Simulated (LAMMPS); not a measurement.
Segregation of Ni to boundaries in Pt (fcc) at 0 K.

Level of theory: classical force field (static), pair style eam, the elements' _u3.eam files (universal-3 set of Foiles, Baskes and Daw); code LAMMPS.

```
boundary                         strongest binding  binding sites  boundary energy
-------------------------------  -----------------  -------------  ---------------
Σ11 symmetric tilt [1-10] (332)           -0.47 eV           27 %       0.748 J/m²
Σ17 symmetric tilt [001] (410)            -0.65 eV           73 %       0.978 J/m²
Σ17 symmetric tilt [1-10] (223)           -0.41 eV           67 %       0.605 J/m²
Σ21 symmetric tilt [111] (4-51)           -0.44 eV           47 %       0.788 J/m²
Σ27 symmetric tilt [1-10] (552)           -0.50 eV           73 %       0.886 J/m²
Σ3 symmetric tilt [1-10] (112)            -0.32 eV           53 %       0.593 J/m²
Σ37 symmetric tilt [001] (610)            -0.73 eV           53 %       0.871 J/m²
Σ39 symmetric tilt [111] (5-72)           -0.58 eV           53 %       0.906 J/m²
Σ51 symmetric tilt [1-10] (772)           -0.50 eV           60 %       0.854 J/m²
Σ65 symmetric tilt [001] (810)            -0.76 eV           67 %       0.774 J/m²
Σ89 symmetric tilt [001] (850)            -0.78 eV           53 %       0.865 J/m²
```
